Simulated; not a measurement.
Take NbAs (space group I4_1md, No. 109; a = 3.474 Å, c = 11.748 Å; relaxed with 0.1 eV smearing) as the base. Axes: x, y, z lie along a, b, c of the conventional cell.

Method: PBE, PAW, cutoff 420 eV, without spin-orbit coupling, earlier PAW set.

Base values:

The pressure is 0.0 GPa and the shortest interatomic distance comes out as 2.631 Å. The band gap is zero.

It is then changed as follows: uniaxial strain ε_yy = +0.84 %, all other strain components held at zero; the atoms relax in the strained cell.

Question: Predict the new pressure, shortest interatomic distance, energy relative to the base and band gap.

Answer: The pressure (mean of the normal stresses, compression positive) goes from zero to -1.4 GPa; the shortest interatomic distance increases by 0.004 Å (2.631 Å → 2.635 Å); the energy rises by 1.0 meV/atom; the band gap is still zero.

Whether these cells are dynamically stable was not tested. The final runs are not spin-polarised. A zero or small gap of NbAs can be the functional's error rather than a property of the material.
